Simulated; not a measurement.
## Pressure series in GaN

The parent structure is GaN in the wurtzite structure (space group P6_3mc, No. 186).

```yaml
crystal:
  lattice:
    - [3.21837, 0.00000, 0.00000]
    - [-1.60918, 2.78719, 0.00000]
    - [0.00000, 0.00000, 5.24320]
  atoms:
    - { symbol: Ga, position: [0.33333, 0.66667, 0.00014] }
    - { symbol: Ga, position: [0.66667, 0.33333, 0.50014] }
    - { symbol: N, position: [0.33333, 0.66667, 0.37686] }
    - { symbol: N, position: [0.66667, 0.33333, 0.87686] }
```

Cell and atoms are relaxed at each pressure.

Level of theory: DFT with PBE, PAW potentials and a 420 eV plane-wave cutoff, without spin-orbit coupling.

```csv
variant,width of the top valence band,electron mass,shortest interatomic distance,band gap
base,2.67 eV,"0.14 mₑ along c, 0.16 mₑ across (at Γ)",1.967 Å,1.71 eV
pressure −2 GPa,2.63 eV,"0.14 mₑ along c, 0.15 mₑ across (at Γ)",1.975 Å,1.63 eV
pressure −1 GPa,2.65 eV,"0.14 mₑ along c, 0.16 mₑ across (at Γ)",1.971 Å,1.67 eV
pressure 0.9 GPa,2.68 eV,"0.15 mₑ along c, 0.16 mₑ across (at Γ)",1.964 Å,1.74 eV
pressure 2.1 GPa,2.71 eV,"0.15 mₑ along c, 0.17 mₑ across (at Γ)",1.960 Å,1.79 eV
pressure 4.5 GPa,2.75 eV,"0.16 mₑ along c, 0.17 mₑ across (at Γ)",1.951 Å,1.87 eV
pressure 9 GPa,2.83 eV,"0.17 mₑ along c, 0.18 mₑ across (at Γ)",1.937 Å,2.02 eV
pressure 15 GPa,2.92 eV,"0.18 mₑ along c, 0.20 mₑ across (at Γ)",1.920 Å,2.20 eV
pressure 22.5 GPa,3.03 eV,"0.19 mₑ along c, 0.21 mₑ across (at Γ)",1.901 Å,2.40 eV
pressure 30 GPa,3.13 eV,"0.20 mₑ along c, 0.23 mₑ across (at Γ)",1.884 Å,2.57 eV
```

Load acts through the strain it causes; cell and atoms are relaxed under it. Effective masses come from finite differences of ±0.01 Å⁻¹. Whether these cells are dynamically stable was not tested. Tetrahedral semiconductors of this kind turn to denser phases somewhere between about 1 and 50 GPa; those were not computed, so compressed cells here can lie past the real transition.
